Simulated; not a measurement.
SiO2, treated with PBE (plane waves, PAW).

Run with plane-wave cutoff 520 eV, scalar-relativistic PAW data made under PBE.

Starting structure:

```
O2Si
1.0
    5.01300     0.00000     0.00000
   -2.50650     4.34139     0.00000
    0.00000     0.00000     5.47000
Si O
3 6
Direct
  0.50000   0.00000   0.00000
  0.00000   0.50000   0.66667
  0.50000   0.50000   0.33333
  0.80300   0.60600   0.50000
  0.39400   0.19700   0.16667
  0.80300   0.19700   0.83333
  0.19700   0.39400   0.50000
  0.60600   0.80300   0.16667
  0.19700   0.80300   0.83333
```

Question: Into what structure does the relaxation of cell and atoms lead at this level, with the symmetry of the start kept?

Answer: The volume grows by 5.9 %; final space group P6_222.
```
O2Si
1.0
    5.10537     0.00000     0.00000
   -2.55269     4.42138     0.00000
    0.00000     0.00000     5.58564
Si O
3 6
Direct
  0.50000   0.00000   0.00000
  0.00000   0.50000   0.66667
  0.50000   0.50000   0.33333
  0.79198   0.58397   0.50000
  0.41603   0.20802   0.16667
  0.79198   0.20802   0.83333
  0.20802   0.41603   0.50000
  0.58397   0.79198   0.16667
  0.20802   0.79198   0.83333
```

Note: symmetry holds this phase in the static calculation, where it need not be a minimum; held by symmetry at 0 K, a high-temperature phase can be a saddle point; the volume lies 6 % above that of the published cell.

The program is a quantum-chemistry and plane-wave code.
